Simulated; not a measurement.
How the band gap of BeI2 (Ibam, No. 72) moves with the method

No measured value is used here.

Problem. Put these levels in order of the band gap that they give for BeI2 (Ibam, No. 72), smallest first: HSE06, PBE0, dielectric-dependent PBEsol hybrid, r²SCAN0.

Solution. HSE06 (4.93 eV), PBE0 (5.65 eV), dielectric-dependent PBEsol hybrid (5.74 eV), r²SCAN0 (5.90 eV)

Computed values are for a static lattice. Spin–orbit coupling is included only where a level's name says +SOC; with heavier elements it mostly lowers gaps and can invert bands.  Values are at the PBEsol cell. Cutoffs differ between the levels. The program's density-functional and Hartree–Fock values are scalar-relativistic unless marked +SOC, with PAW data made under PBE.
